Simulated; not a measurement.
A constructed model of the (111) surface of silicon, (√3x√3)R30° Si adatom at H3 (bottom of the slab: 3 F on 3 bottom sites)

Level of theory: PBE (plane waves to 420 eV, PAW).

Model: 28-atom slab, 12.8 Å thick at the start with caps and adatoms (thin: gaps and levels are the slab's own), 5x5x1 mesh, Fermi-Dirac 0.025 eV, dipole correction, 6 atoms held, the rest relaxed; symmetry of the start imposed; spin-polarised, no spin-orbit, no U. The slab shows no gap over 0.04 eV on its mesh. The starting moment vanished. In PBE it lies 0.21 eV a 1x1 cell over the lowest computed structure of the same composition ((√3x√3)R30° Si adatom at T4).

```
Item                                                  Value
-----------------------------  ----------------------------
work function of the top face                       4.16 eV
cost                           very roughly 14 core-minutes
```
